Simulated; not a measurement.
What Ge → Sn does to GeSe

Consider GeSe in the GeS type structure (space group Pnma, No. 62; a = 10.967 Å, b = 3.798 Å, c = 4.546 Å; layered, stacked along the Cartesian x axis).

Perturbation: Sn takes the place of Ge on all its sites, then cell and atoms are relaxed.

The values are results of r2SCAN+rVV10, scalar-relativistic without spin-orbit coupling, not measurements. Γ-centred 3×8×7 mesh, Fermi–Dirac width 0.05 eV, for the changed cell.

The density rises by 0.72 g/cm³, from 5.32 g/cm³ to 6.04 g/cm³ and the shortest interatomic distance rises by 0.198 Å (2.558 Å → 2.756 Å). The band gap drops by 0.14 eV (1.03 eV → 0.89 eV) and the gap character goes from direct at Γ to indirect, k = (0, 0, 0.429) in the run's primitive reciprocal basis → Y–Γ (33 % along). The smallest direct gap increases by 0.15 eV, from 1.03 eV to 1.18 eV and the width of the top valence band shrinks by 0.16 eV (1.70 eV → 1.54 eV). The electron mass amounts to 1.2 mₑ along a, 0.16 mₑ along b, 0.18 mₑ along c (off the special points).

Final structure:

```
CELL_PARAMETERS angstrom
     11.53629     0.00000     0.00000
      0.00000     4.12219     0.00000
      0.00000     0.00000     4.57478
ATOMIC_POSITIONS crystal
  Sn 0.11801 0.25000 0.11537
  Sn 0.38199 0.75000 0.61537
  Sn 0.88199 0.75000 0.88463
  Sn 0.61801 0.25000 0.38463
  Se 0.85353 0.25000 0.48609
  Se 0.64647 0.75000 0.98609
  Se 0.14647 0.75000 0.51391
  Se 0.35353 0.25000 0.01391
```

Cost of the whole job for the changed cell (relaxation, final SCF and bands): around 22 core-minutes (rough).

Effective masses come from finite differences of ±0.01 Å⁻¹. Whether these cells are dynamically stable was not tested.
